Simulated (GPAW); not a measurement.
**Several settings converged on Hf (P-3m1, 2 atoms in the cell)**

```yaml
crystal:
  lattice:
    - [1.60298, -2.77643, 0.00000]
    - [1.60298, 2.77643, 0.00000]
    - [0.00000, 0.00000, 5.07525]
  atoms:
    - { symbol: Hf, position: [0.33333, 0.66667, 0.25985] }
    - { symbol: Hf, position: [0.66667, 0.33333, 0.75000] }
```

Base method: PBE, real-space grid, GPAW PAW datasets PBE (gpaw-data 1.0.1) in GPAW.

Base settings: mode = fd; h = 0.2 Å; xc = PBE; kpts = 6 6 3; mesh shift (steps) = 0 0 0; occupations.name = fermi-dirac; occupations.width = 0.1 eV; nbands = -10; symmetry.symmorphic = false; symmetry.tolerance = 0.0005.

Core times come from one kind of shared machine, to one figure; runs under 30 s give none.

**The k-point mesh**

The second cell is the first with its lattice scaled by 0.98.

Only quantities that move along the ladder and can be compared are tabulated.

```tsv
kpts	free energy less the last step's (meV/atom)	energy of the compressed cell less the first (meV/atom)	largest difference of a force vector from the last step's (eV/Å)
2 2 1	-459.48	14.73	0.094
3 3 2	-22.82	29.73	0.060
4 4 3	17.77	40.29	0.011
6 6 3	16.77	40.32	0.016
6 6 4	7.06	36.34	0.030
10 10 6	0.00	35.73	0.000
```

Coarsest kpts that holds the energy of the compressed cell less the first within 2 meV/atom of the last step, with all finer ones: 6 6 4; the step before is off by 4.6 meV/atom.

Coarsest kpts that holds the forces within 0.02 eV/Å: not settled: the last two steps still differ by 0.030 eV/Å, over half the tolerance, so the ladder does not show it.

Coarsest kpts that holds the free energy within 5 meV/atom: not settled: the last two steps still differ by 7.1 meV/atom, over half the tolerance, so the ladder does not show it.

Two neighbours can agree and both be off: 4 4 3 and 6 6 3 differ by 0.03 meV/atom in the energy of the compressed cell less the first, yet lie about 4.6 meV/atom from the last step.

**The k-point mesh at a smearing width of 0.02 eV**

In this ladder: occupations.width = 0.02 eV.

Only quantities that move along the ladder and can be compared are tabulated.

```tsv
kpts	free energy less the last step's (meV/atom)	largest difference of a force vector from the last step's (eV/Å)	core time / last (rough)
4 4 3	26.36	0.008	–
6 6 4	15.99	0.051	0.2
9 9 5	-1.71	0.015	0.2
13 13 7	0.33	0.012	1
16 16 9	0.00	0.000	1
```

Coarsest kpts that holds the forces within 0.02 eV/Å: not settled: the last two steps still differ by 0.012 eV/Å, over half the tolerance, so the ladder does not show it.

Coarsest kpts that holds the free energy within 5 meV/atom of the last step, with all finer ones: 9 9 5, at about 0.2 of the last step's time; the step before is off by 16 meV/atom.

**The k-point mesh at a smearing width of 0.3 eV**

In this ladder: occupations.width = 0.3 eV.

Only quantities that move along the ladder and can be compared are tabulated.

```csv
kpts,free energy less the last step's (meV/atom),largest difference of a force vector from the last step's (eV/Å),core time / last (rough)
4 4 3,5.03,0.013,–
6 6 4,1.11,0.001,0.2
9 9 5,0.11,0.002,0.4
13 13 7,0.00,0.000,1
```

Coarsest kpts that holds the free energy within 2 meV/atom of the last step, with all finer ones: 6 6 4, at about 0.2 of the last step's time; the step before is off by 5.0 meV/atom.

Coarsest kpts that holds the forces within 0.01 eV/Å of the last step, with all finer ones: 6 6 4, at about 0.2 of the last step's time; the step before is off by 0.013 eV/Å.

On the base run: the starting cell has typed, rounded lattice constants, without a prior relaxation at this level. Its lattice was rescaled by up to half a per cent. One atom was moved a little off its site on purpose. Without a gap this mesh is coarse (it stands for a supercell whose shortest vector is 15 Å).
